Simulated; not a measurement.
What uniaxial strain ε_xx = +3.00 % does to GaCuSe2

Start from GaCuSe₂ in the chalcopyrite structure (space group I-42d, No. 122; a = 5.672 Å, c = 11.263 Å). Axes: x, y, z lie along a, b, c of the conventional cell.

The change: uniaxial strain ε_xx = +3.00 %, all other strain components held at zero; the atoms relax in the strained cell.

The values are results of DFT with PBE, PAW potentials and a 420 eV plane-wave cutoff, no spin-orbit coupling, not measurements. Γ-centred 8×8×8 mesh, Fermi–Dirac width 0.05 eV.

The volume per atom rises by 0.68 Å³, from 22.64 Å³ to 23.32 Å³ and the space group becomes I2_12_12_1 (No. 24) (base: I-42d (No. 122)). The shortest interatomic distance grows by 0.027 Å to 2.457 Å and the energy grows by 5.2 meV/atom. The band gap becomes 0.05 eV (base: zero) (uncertain: the Fermi level lies in a band; the changed cell) and the largest internal atomic displacement amounts to 0.013 Å. The stress (xx, yy, zz, yz, xz, xy; compression positive) comes out as (-2.4, -1.3, -1.3, 0.0, 0.0, 0.0) GPa (rough).

Final structure:

```xyz
8
Lattice="-2.9210 2.8359 5.6313 2.9210 -2.8359 5.6313 2.9210 2.8359 -5.6313" Properties=species:S:1:pos:R:3 pbc="T T T"
Ga     0.0000     0.0000     5.6262
Ga     2.9210     0.0000     2.8207
Cu     0.0000     0.0000     0.0057
Cu     0.0000     2.8359     2.8100
Se     1.4841     1.4179     7.0391
Se     4.3814     1.3810    -1.4078
Se     1.4369     1.4179     1.4078
Se    -1.4605     1.4549     4.2235
```

Without a gap, meshes like the base's 8×8×8 leave anisotropic stresses uncertain by several tenths of a GPa, and small strain energies with them. No phonon test of stability was made. The final runs are not spin-polarised. A zero or small gap of GaCuSe2 can be the functional's error rather than a property of the material.
